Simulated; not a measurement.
Results of LDA (plane waves, PAW) for SbSI (Pnma, No. 62, 12 atoms in the cell; start mp-973217).

Numerical settings: plane-wave cutoff 500 eV, 4×10×4 k mesh (along the axes of the cell as run), gaussian smearing 0.02 eV, scalar-relativistic PAW data made under PBE.

Cell (relaxed at this level):

```
CELL_PARAMETERS angstrom
      9.19062     0.00000     0.01396
      0.00000     4.00038     0.00000
     -0.01508     0.00000     9.93833
ATOMIC_POSITIONS crystal
  Sb 0.08753 0.75000 0.86223
  Sb 0.91247 0.25000 0.13777
  Sb 0.41247 0.75000 0.36222
  Sb 0.58753 0.25000 0.63778
  S  0.84291 0.75000 0.97389
  S  0.15709 0.25000 0.02611
  S  0.65708 0.75000 0.47389
  S  0.34292 0.25000 0.52611
  I  0.05195 0.75000 0.33635
  I  0.94805 0.25000 0.66365
  I  0.44805 0.75000 0.83636
  I  0.55195 0.25000 0.16364
```

**Question.** Predict the band gap.

**Answer.** 
- band gap: 1.22 eV (on the SCF k mesh)

Note: the relaxation could not lower the start's symmetry, so the cell can be a saddle point above a distorted one.

Spin–orbit coupling is not included.

The result took about 24 core-minutes (a rough figure).

The start is a Materials Project structure whose chains pack differently from those in the measured Pnma phase of SbSI, so the gap is not that phase's.

The program is a first-principles code.
